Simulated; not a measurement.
KYO2 (R-3m, No. 166, 4 atoms in the cell; start mp-8409), treated with PBEsol (PAW).

Run with plane-wave cutoff 500 eV, 14×14×14 k mesh, Fermi–Dirac smearing 0.05 eV, scalar-relativistic PAW data made under PBE.

Cell (relaxed at this level):

KYO2 is taken in the trigonal space group R-3m, hexagonal axes (No. 166), Pearson symbol hR4. Cell: a = b = 3.4367 Å, c = 18.4429 Å, α = β = 90.00°, γ = 120.00°. K on 3a is coordinated by 6 O at 2.766 Å (octahedral). Y on 3b is surrounded by 6 O at 2.292 Å (octahedral). O on 6c is surrounded by 3 Y at 2.292 Å and 3 K at 2.766 Å (octahedral). (Neighbours: up to the widest gap in distance over summed covalent radii, below 1.35, at either atom; cation-cation and far metal-metal contacts left out.)
(The calculation used a cell of 4 atoms; values per cell refer to that cell.)

Question: Predict the band gap.

Answer: 
band gap: 3.97 eV (on the SCF k mesh)

Note: the relaxation could not lower the start's symmetry, so the cell can be a saddle point above a distorted one.

Spin–orbit coupling is not included.

Cost on a shared machine: around 80 core-seconds (rough).

A start named mp-… is a Materials Project structure, which need not be a measured phase.
